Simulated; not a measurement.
A 16-atom cell of (Al,B)As started in the zinc blende structure, site fractions Al 0.875, B 0.125, short-range order -0.14 among the nearest mixed sites of the first mixed sublattice (0 is random, a negative value favours unlike neighbours), space group F-43m at the end, an ordered arrangement that its symmetry holds. The mixed sublattice has 8 sites.

The mixing enthalpy is taken against the end members in the zinc blende type, relaxed in the same cell and mesh.

Values marked by level come from PBE (plane waves to 420 eV, PAW); HSE06 (plane waves to 420 eV, PAW). Geometries and values that name no level are of the first. No spin–orbit coupling; PBE gaps are too small against experiment. Its k-point mesh 4×4×4, Fermi–Dirac width 0.01 eV. HSE06 ran on meshes of its own (3×3×3); its edges and gaps are taken over the mesh and over extra points off it, mostly where PBE has its edges.

| cell | energy at zero smearing (eV) |
|---|---|
| AlAs | -43156.916 |
| AsB | -40096.822 |
| Al7As8B | -42773.053 |

Problem. Work out the mixing enthalpy per mixed site and the interaction parameter Ω of a regular solution.

Solution. With x = 1/8 of the second end member, ΔH = [-42773.053 − 7/8 × (-43156.916) − 1/8 × (-40096.822)] / 8 = 168.9 meV against the separate end members. Ω = ΔH / x(1 − x) = 1544 meV.
